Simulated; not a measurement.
A computed series for HgTe: pressure series

Start from HgTe in the zinc blende structure (space group F-43m, No. 216).

```
CELL_PARAMETERS angstrom
      0.00000     3.32535     3.32535
      3.32535     0.00000     3.32535
      3.32535     3.32535     0.00000
ATOMIC_POSITIONS crystal
  Te 0.75000 0.75000 0.75000
  Hg 0.00000 0.00000 0.00000
```

Cell and atoms are relaxed at each pressure.

Computed with plane-wave PAW DFT at the PBE level (unnamed code 420 eV), scalar-relativistic without spin-orbit coupling, earlier PAW set.

Two rows of this table had their results exchanged by mistake.

```tsv
pressure	volume per atom (Å³)	shortest distance (Å)	band gap
pressure −2 GPa	39.45	2.948	zero
pressure −1 GPa	37.97	2.911	zero
pressure 0.9 GPa	35.89	2.857	zero
pressure 2.1 GPa	27.19	2.604	zero
pressure 4.5 GPa	33.23	2.784	zero
pressure 9 GPa	31.03	2.721	zero
pressure 15 GPa	29.00	2.661	zero
pressure 22.5 GPa	34.86	2.829	zero
pressure 30 GPa	25.83	2.560	zero
```

**Question.** Which two?

**Answer.** The rows for pressure 2.1 GPa and pressure 22.5 GPa: the volume has to fall steadily with pressure, so 34.86 Å³ belongs to pressure 2.1 GPa and 27.19 Å³ to pressure 22.5 GPa.

With Hg and Te present, leaving out spin-orbit coupling can change the band edges. Load acts through the strain it causes; cell and atoms are relaxed under it. Stability against distortions was not tested. Tetrahedral semiconductors of this kind turn to denser phases somewhere between about 1 and 50 GPa; those were not computed, so compressed cells here can lie past the real transition. The final runs are not spin-polarised. At ambient pressure the zero gap is a true property of zinc blende HgTe, a semimetal with inverted bands at Γ.
